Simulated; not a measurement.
## A self-consistent single point of W2C (P-3m1, 3 atoms in the cell) with the unnamed code

Level of theory: PBE (plane waves, PAW; the unnamed code).

This input was run:

Unnamed-code input:
```yaml
# W2C
crystal:
  lattice:
    - [3.070050, 0.000000, 0.000000]
    - [-1.535025, 2.658741, 0.000000]
    - [0.000000, 0.000000, 4.678430]
  atoms:
    - { symbol: W, position: [0.333333, 0.666667, 0.746330] }
    - { symbol: W, position: [0.666667, 0.333333, 0.253670] }
    - { symbol: C, position: [0.000000, 0.000000, 0.000000] }
kpoints:
  mp_grid:
    grid: [8, 8, 5]
hamiltonian:
  xc: pbe
  pseudopotentials:
    kind: paw
scf:
  occupations:
    method: gaussian
    width: 0.1
output:
  forces: true
  eigenvalues: true
  stress: true
```

The program printed (abridged):

```
WARN the atoms were moved onto the symmetric positions of the space group found under crystal.symmetry.tolerance 1.0e-5 (fractional …
WARN basis.ecutwfc = 420 eV, the default
WARN dft: RAYON_NUM_THREADS=1 ignored (pool sized by the plan → 1); use --threads N
Pseudopotentials: kind: paw
Pseudopotential: W, paw, valence charge 14
Pseudopotential: C, paw, valence charge 4
Crystal: 3 atoms, lattice volume = 38.188 Å³
Basis set: ecut = 420 eV, 735 PW (Γ), exchange–correlation on 48×48×64 points (8 copies of the dense FFT grid, shifted against one another)
Bands: 20, of which v1, the nominal top of the filled ones, is band 16 counted from 1 (15 counted from 0)
Symmetry: 12 space group operations
Space group: P-3m1 (ITA 164), of the structure as read, at distance tolerance 3.4e-5 Å
k-points: 40 of 320
Initial density: superposition of atomic densities (neutral atoms: chi_scale 0, normalization atom), corrected by the library's trained network
Initial wavefunctions: pseudopotential atomic-orbital guess
Eigensolver: davidson
Functional: x = pbe(κ = 0.804, μ = 0.2195149727645171), c = pbe(β = 0.06672455060314922)
SCF iter   1: F=—  HF=-21020.458358 eV  |F-HF|=—  |Δ(HF+E_count)|=         —  Δρ=5.41e-3  dr2=5.95e-3  ethr=1.77e-3  ⟨swp⟩=5.2  Hψ=3694  notcnv=0
all-band conjugate gradients solve this SCF's bands
preconditioner: auto → none
SCF iter   2: F=—  HF=-21020.458654 eV  |F-HF|=—  |Δ(HF+E_count)|=   2.96e-4  Δρ=3.08e-3  dr2=1.90e-3  ethr=1.86e-5  ⟨swp⟩=1.0  Hψ=1121  notcnv=0
SCF iter   3: F=—  HF=-21020.459026 eV  |F-HF|=—  |Δ(HF+E_count)|=   3.71e-4  Δρ=5.46e-4  dr2=3.04e-4  ethr=5.94e-6  ⟨swp⟩=2.0  Hψ=1103  notcnv=0
SCF iter   4: F=—  HF=-21020.458965 eV  |F-HF|=—  |Δ(HF+E_count)|=   6.11e-5  Δρ=1.70e-4  dr2=1.78e-5  ethr=9.50e-7  ⟨swp⟩=2.0  Hψ=1130  notcnv=0
SCF iter   5: F=—  HF=-21020.458950 eV  |F-HF|=—  |Δ(HF+E_count)|=   1.49e-5  Δρ=4.95e-5  dr2=2.58e-7  ethr=5.55e-8  ⟨swp⟩=2.0  Hψ=1104  notcnv=0
SCF iter   6: F=-21020.458950 eV  HF=-21020.458950 eV  |F-HF|=2.03e-9  |Δ(HF+E_count)|=   4.35e-7  Δρ=4.95e-6  dr2=4.31e-9  ethr=3.13e-10  ⟨swp⟩=6.1  Hψ=3381  notcnv=0
SCF 1 converged in 6 iterations: F = -21020.458950 eV  dr2 = 4.31e-9
SCF converged after 6 iterations
Free energy (F): -21020.458950 eV
Harris-Foulkes:  -21020.458950 eV  (|F-HF|=2.03e-9)
Internal energy: -21020.451521 eV  (E = F + TS)
E sigma→0 (E₀):  -21020.455236 eV
Entropy (-TS):   -0.007429 eV (-2.476 meV/atom)
Fermi energy:    21.340121 eV
--- Per-component energies (eV) ---
  E_band       = -171.503004
  E_kinetic    = 991.004636
  E_local      = -1362.881443  (includes V_loc(G=0)·N_el)
  E_nonlocal   = 26.736508
  E_hartree    = 484.134010
  E_xc         = -582.731889
  E_vxc        = -538.225892  (∫ρ·V_xc dr)
  E_paw        = -17223.851198  (= ΣΔE_a)
  E_vpaw       = -256.403716  (= ΣTr[D̂ρ^β])
  E_aug_tail   = -0.000119  (compensation charges beyond the density's cutoff)
  E_ewald      = -3352.862027
  E_smearing   = -0.007429  (= −TS)
  E_closure    = 0.000000  (closes the sum)
  Σ components = -21020.458950   (vs F -21020.458950, Δ=0.00e0)
--- Forces (eV/Å), atoms counted from 1 ---
  atom   1  W      0.00000000     0.00000000     0.07640656
  atom   2  W      0.00000000    -0.00000000    -0.07640656
  atom   3  C      0.00000000     0.00000000     0.00000000
  max |Σ_I F_I| component: 0.00e0 eV/Å
--- Stress (GPa, compression-positive) ---
       -1.155927      -0.000000       0.000000
       -0.000000      -1.155927       0.000000
        0.000000       0.000000      -3.207804
  P = ⅓ Tr σ = -1.8399 GPa (-18.399 kbar)
  The stress holds the Pulay correction. Without it, at fixed plane waves, as pw.x and ABINIT print it: P = -2.0454 GPa
--- Band table (eV; the first three rows and the last of 40) ---
  k-point 0: bands = ["-53.4141", "-53.3382", "-18.1125", "-17.5193", "-17.5193", "-17.3848", "-17.3848", "-17.2249", "6.7376", "12.9360", "15.9161", "15.9161", "17.3610", "19.8651", "19.9817", "19.9817", "20.2665", "20.2665", "21.8888", "21.8888"]
  k-point 1: bands = ["-53.4070", "-53.3455", "-18.0325", "-17.5068", "-17.5068", "-17.3975", "-17.3975", "-17.3146", "6.9169", "12.6980", "15.7929", "15.7929", "17.4844", "19.4520", "19.5777", "19.5777", "20.7641", "20.7641", "22.4864", "22.4864"]
  k-point 2: bands = ["-53.3882", "-53.3644", "-17.8195", "-17.5433", "-17.4745", "-17.4745", "-17.4300", "-17.4300", "7.2428", "12.2607", "15.6238", "15.6238", "17.9101", "18.7544", "19.1068", "19.1068", "21.9856", "21.9856", "23.0327", "23.0327"]
  k-point 39: bands = ["-53.3470", "-53.3438", "-17.9910", "-17.9608", "-17.8038", "-17.7142", "-17.4230", "-17.3923", "8.7093", "13.6961", "14.3788", "15.5890", "18.0824", "18.3844", "18.6607", "20.6708", "22.0787", "22.5358", "24.0563", "24.6543"]
```

The run converged in 6 iterations.

The starting cell comes from a database of computed structures (which also holds hypothetical and non-ambient phases and stackings), without a prior relaxation at this level. Spin-orbit coupling is off. Spin polarisation is off. The unnamed code's pressure includes its estimate of the finite-basis (Pulay) stress.
